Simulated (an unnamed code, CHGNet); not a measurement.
## Formation enthalpy of ZrAl3 (I4/mmm, No. 139): levels of theory against measurement

Reference value: -0.502 ± 0.01 eV/atom (measured, 298 K, copied from a table, unchecked, not corrected to a static lattice; as tabulated in Wang et al. (2021), doi:10.1038/s41598-021-94550-5).

```csv
level (code),value (eV/atom)
CHGNet 0.3.0 (CHGNet),-0.539
LDA (unnamed code),-0.515
PBE (unnamed code),-0.489
HSE06 (unnamed code),-0.562
PBE0 (unnamed code),(withheld)
```

**Question.** Complete the blanks.

**Answer.** 
- PBE0 (unnamed code), value (eV/atom): -0.583

Differences against the reference: CHGNet 0.3.0 -0.037 eV/atom, LDA -0.013 eV/atom, PBE +0.013 eV/atom, HSE06 -0.060 eV/atom, PBE0 -0.081 eV/atom.

Nearest, and too close to rank with a margin of 0.050 eV/atom (twice that across the reference) picked here for doubts on the reference and the settings, and for temperature and zero-point motion: LDA (-0.013 eV/atom), PBE (+0.013 eV/atom), CHGNet 0.3.0 (-0.037 eV/atom), HSE06 (-0.060 eV/atom). Farthest off: PBE0 (-0.081 eV/atom). Within 0.2 eV/atom: CHGNet 0.3.0, LDA, PBE, HSE06, PBE0. The lowest first-principles rung that does so: DFT without exact exchange (LDA, PBE).

The reference has no zero-point or thermal correction, while the calculations are for a static lattice, so the differences are not the levels' errors alone.  CHGNet 0.3.0 was trained on energies with corrections fitted to measured formation enthalpies, but those corrections are for compounds with anions such as oxides, and none applies to Zr, Al or ZrAl3. Each level is taken at its own relaxed cell. Cutoffs and k meshes differ between the levels. The unnamed code's density-functional and Hartree–Fock values are scalar-relativistic unless marked +SOC, with PAW data made under PBE.

Machine-learned potentials (CHGNet 0.3.0) are trained on DFT data, which may include these solids.

Differences are worked out from the printed values.
